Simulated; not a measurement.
**Predicting a run: wurtzite BP (P6_3mc), hydrostatic pressure (both signs)**

Cell and atoms relaxed with PBEsol to each stress σ (compression positive); gaps by PBEsol with spin-orbit coupling, rigid bands (plane waves, PAW). Unloaded cell: a = b = 3.1793 Å, c = 5.2744 Å, α = β = 90.00°, γ = 120.00°.

```csv
σ (GPa),ln(V/V₀) (%),gap (eV)
0,0,0.811
-2.00,1.20,0.867
5.00,-2.79,0.680
10.00,-5.32,0.556
```

Fit E_g = 0.811 eV + aσ + bσ² and ε = cσ + dσ² to the loaded rows by least squares.

a = -0.0272 eV/GPa, b = 1.76e-04 eV/GPa²; c = -0.586 %/GPa, d = 0.00545 %/GPa².

One run was withheld, at σ = 2.00 GPa. Predict its gap and its ln(V/V₀), then set them beside the run.

E_g = 0.811 + (-0.0272)(2.00) + (1.76e-04)(2.00)² = 0.757 eV and ε = (-0.586)(2.00) + (0.00545)(2.00)² = -1.15 %. The run gave 0.758 eV and -1.15 %, misses of 0.001 eV and 0.00 percentage points.

Gaps are resolved to about 0.01 eV; third decimals are kept for the arithmetic. Every relaxation keeps the wurtzite phase (space group P6_3mc under this load), so a transition, a distortion that breaks the symmetry or fracture can't show.

BP (P6_3mc) is not the form stable at room temperature and pressure; it is a metastable, high-pressure, high- or low-temperature or hypothetical form.
